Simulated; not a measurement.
Starting geometry of a relaxation of a model of amorphous Si21O42 on 3C silicon carbide (001), as a relaxation without the moments of this run left it. It is a model cell: composition and starting density were chosen by hand.

```
C32O42Si53
1.0
    8.76000     0.00000     0.00000
    0.00000     8.76000     0.00000
    0.00000     0.00000    22.74603
C Si O
32 53 42
Direct
  0.12122   0.12273   0.05901
  0.36546   0.37762   0.06350
  0.10800   0.62368   0.05943
  0.36469   0.87927   0.05925
  0.61871   0.12413   0.06369
  0.86563   0.36955   0.06391
  0.61076   0.62405   0.06382
  0.86428   0.86681   0.05989
  0.11252   0.37176   0.15838
  0.36381   0.12302   0.15773
  0.11576   0.87394   0.15743
  0.36193   0.62863   0.15793
  0.61499   0.37419   0.15878
  0.87146   0.11994   0.15733
  0.61405   0.87035   0.15794
  0.86409   0.62198   0.15868
  0.11906   0.12077   0.25757
  0.35649   0.37672   0.25107
  0.11529   0.62397   0.25419
  0.36667   0.87746   0.25539
  0.61825   0.11775   0.24864
  0.86076   0.37270   0.25709
  0.61782   0.61758   0.25857
  0.86560   0.87287   0.25206
  0.10932   0.37519   0.35469
  0.42495   0.18047   0.34652
  0.10579   0.85747   0.34887
  0.36576   0.62392   0.35294
  0.54989   0.30699   0.33899
  0.86548   0.12488   0.34665
  0.61183   0.86973   0.34670
  0.89198   0.64745   0.35322
  0.99003   0.24822   0.01577
  0.26661   0.02409   0.01064
  0.94255   0.70377   0.01224
  0.23888   0.49887   0.01561
  0.50301   0.26149   0.01850
  0.73960   0.99726   0.01579
  0.48966   0.74863   0.01547
  0.74233   0.50087   0.01947
  0.99476   0.99430   0.10685
  0.23995   0.24857   0.10997
  0.98897   0.49624   0.11067
  0.23637   0.75309   0.10703
  0.49005   0.99825   0.11016
  0.74320   0.24660   0.11193
  0.48809   0.50158   0.11183
  0.73807   0.74716   0.11064
  0.99050   0.24577   0.20850
  0.24056   0.99871   0.20658
  0.99050   0.74854   0.20539
  0.23621   0.50104   0.20432
  0.48874   0.24803   0.20550
  0.74314   0.99507   0.20345
  0.49108   0.74792   0.20823
  0.73946   0.49679   0.20788
  0.98129   0.99647   0.30277
  0.24429   0.25371   0.30377
  0.98922   0.50024   0.30250
  0.24590   0.74747   0.30085
  0.50274   0.00328   0.30170
  0.72918   0.23573   0.30295
  0.48373   0.48638   0.30316
  0.74617   0.75691   0.30392
  0.94240   0.62434   0.54973
  0.80058   0.56754   0.42211
  0.93467   0.16012   0.69047
  0.84106   0.95687   0.58210
  0.19569   0.79390   0.78486
  0.47199   0.39618   0.63430
  0.02329   0.49838   0.74353
  0.31095   0.99224   0.43610
  0.39664   0.29432   0.75505
  0.08345   0.86711   0.90505
  0.67288   0.15817   0.81409
  0.45820   0.96818   0.74006
  0.60490   0.05369   0.62636
  0.01830   0.08150   0.80584
  0.23746   0.46265   0.53618
  0.23419   0.50630   0.39515
  0.10128   0.33925   0.82276
  0.50972   0.74454   0.39609
  0.95187   0.26143   0.39533
  0.79134   0.46908   0.65352
  0.10061   0.14801   0.51609
  0.80651   0.29402   0.67314
  0.36883   0.81568   0.76112
  0.02161   0.19768   0.45621
  0.89007   0.62474   0.48173
  0.86178   0.12533   0.76473
  0.62164   0.37983   0.98293
  0.09317   0.94161   0.76639
  0.98345   0.99671   0.86950
  0.89536   0.78322   0.58191
  0.39042   0.46824   0.57613
  0.38933   0.14776   0.98054
  0.16404   0.95247   0.39326
  0.60274   0.99508   0.78267
  0.12715   0.60441   0.55433
  0.18323   0.77153   0.85608
  0.62239   0.61912   0.42892
  0.15784   0.29920   0.55108
  0.41545   0.84085   0.44680
  0.61610   0.87134   0.98175
  0.97182   0.06399   0.55596
  0.13364   0.64445   0.75062
  0.57652   0.29463   0.77310
  0.50486   0.94773   0.66961
  0.88082   0.56896   0.70417
  0.86398   0.48919   0.58794
  0.97663   0.75102   0.94281
  0.34560   0.11693   0.74299
  0.11245   0.37519   0.98148
  0.36281   0.62488   0.98252
  0.24425   0.03640   0.50136
  0.61208   0.51246   0.64925
  0.66050   0.98286   0.56196
  0.36466   0.38775   0.69280
  0.28851   0.36317   0.80715
  0.81855   0.38314   0.41789
  0.86603   0.12172   0.98348
  0.39522   0.14423   0.40875
  0.02838   0.72828   0.37913
  0.79432   0.02199   0.65052
  0.19700   0.94808   0.95121
  0.26729   0.48212   0.46471
  0.53483   0.22280   0.61800
```

All values below come from PBE, scalar-relativistic without spin-orbit coupling (plane waves to 420 eV, PAW). Sampling: a 2×2×1 Γ-centred mesh; Fermi-Dirac width 0.01 eV; collinear spin, started from moments on atoms (at the end a net moment of 0.0 μB, with unpaired spins of both signs, a broken-symmetry state; no other order was tried). The cell may change along c alone.

Bonds are counted up to C-C 1.78 Å, C-Si 2.19 Å, C-O 1.70 Å, Si-Si 2.60 Å, Si-O 2.16 Å, O-O 1.58 Å. Two cations that share two anions don't count as bonded, nor two that share one unless they lie closer than C-C 1.63 Å, C-Si 2.00 Å, Si-Si 2.38 Å.

Task: What does the relaxation do?

Result: The energy falls by 0 meV/atom in 8 steps, and the largest force component goes from 0.49 to 0.029 eV/Å. The run converged. The volume changes by -0.0 %, to 1745.0 Å³ (the energy change holds a step of up to some meV/atom where a fresh plane-wave basis is taken at the new cell). Stress components of up to 1.6 GPa stay. Mean coordination at one set of cut-offs (metal atoms count anions alone where O, N, F or Cl are present; crystal and film together): C 3.91 to 3.91, Si 3.91 to 3.91, O 2.05 to 2.05.
